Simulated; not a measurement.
The parent structure is InSb in the zinc blende structure (space group F-43m, No. 216; a = 6.5573 Å). Axes: x, y, z lie along the cube axes.

Level of theory: r2SCAN, PAW, 500 eV (without spin-orbit coupling), earlier PAW set.

Base values:

The pressure is 0.0 GPa and the valley order is Γ 0.02 eV; L along ⟨111⟩ 0.77 eV; a point along ⟨100⟩, about 0.8 Å⁻¹ from Γ 1.48 eV.

One thing is altered: strain tensor (xx, yy, zz, yz, xz, xy) = (+1.80, +0.80, +1.12, +0.46, +1.38, +0.01) %; the atoms relax in the strained cell.

### Question
What happens to the energy relative to the base, pressure and valley order?

### Answer
The energy goes up by 9.0 meV/atom; the pressure (mean of the normal stresses, compression positive) goes from zero to -1.5 GPa; the valley order (the lowest conduction-band minima on the path, energy above the VBM, named in the base's zone) goes from Γ 0.02 eV; L along ⟨111⟩ 0.77 eV; a point along ⟨100⟩, about 0.8 Å⁻¹ from Γ 1.48 eV to Γ 0.04 eV; L along [11-1] 0.51 eV; L along [1-1-1] 0.58 eV; L along [1-11] 0.73 eV.

Spin-orbit coupling, missing from the scalar runs, can matter with Sb. No phonon test of stability was made. The final runs are not spin-polarised. Both Γ values are below the smearing width of 0.05 eV, so their small rise is no widening of the usual gap: expansion lowers the s-like conduction level at Γ against the p-like valence levels, and in the strained cell their order is probably inverted, with the 0.04 eV level a p-like one split off by the strain.
